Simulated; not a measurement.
Worked calculations on one periodic cell of amorphous Sb$_{24}$S$_{36}$: Sb24S36, 60 atoms, volume 1530.3 Å³, made by a melt-quench on the CHGNet potential and relaxed with DFT. It is a model cell: composition and starting density were chosen by hand, and all elements were melted together. Cycles of charging were run to anneal it. Level of theory: PBE-D3(BJ), scalar-relativistic without spin-orbit coupling (plane waves to 420 eV, PAW). Sampling: a 2×2×2 Γ-centred mesh; Fermi-Dirac width 0.05 eV; no spin polarisation. Its volume was relaxed, its shape was free, and it stands at a mean pressure of 0.0 GPa with stress components up to 0.0 GPa; the relaxation ran on one k-point at (1/4, 1/4, 1/4). Its density went from a set 3.90 to 4.42 g/cm³. The cell is small and was quenched far faster than a real film, so it is one sample of the glass.

Bonds are counted up to Sb-Sb 3.34 Å, Sb-S 2.80 Å, S-S 2.39 Å. Counted neighbours: Sb: 21 with 3, 2 with 4, 1 with 5; S: 2 with 1, 28 with 2, 6 with 3.

Problem. Set the mean coordination against the 8 − N rule, and count mechanical constraints (r/2 for stretching, 2r − 3 for bending at each atom with r ≥ 2) against the 3 degrees of freedom.

Solution. The rule gives (24 × 3 + 36 × 2)/60 = 2.40; the cell has 152/60 = 2.53. Summing the constraints over the counted atoms gives 202.0/60 = 3.37 per atom, so by this count the network is rigid and over-constrained. The count takes every angle as intact, which overstates rigidity where angles are soft (at over-coordinated atoms).

Four energies for a hole at PBE on one k-point at (1/4, 1/4, 1/4) (charged cells in a uniform background, spin-polarised): neutral at the neutral geometry -188131.551 eV; charged at the neutral geometry -188138.428 eV; charged and relaxed -188138.539 eV; neutral at the charged geometry -188131.331 eV.

Problem. Find the two relaxation energies and their sum, the reorganisation energy.

Solution. On charging: -188138.428 − (-188138.539) = 0.111 eV. On discharging: -188131.331 − (-188131.551) = 0.220 eV. The sum is 0.331 eV. The carrier's level spreads over 14 of the 60 atoms' worth, so it counts as partly localised, most on one Sb atom with neighbours S 2.55 Å, S 2.63 Å, Sb 3.04 Å (neutral geometry). The values are uncorrected: the image energy of a point charge in this cell, 2.84 × 14.40 / (2 × 11.5) = 1.8 eV before screening, is screened by electrons alone at the fixed geometry and by ions too after relaxing, and the carrier can be spread before it relaxes, so each term can be off by up to that value times 1/ε∞, some tenths of an eV. PBE's self-interaction favours spread-out carriers, so a hybrid can localise more.
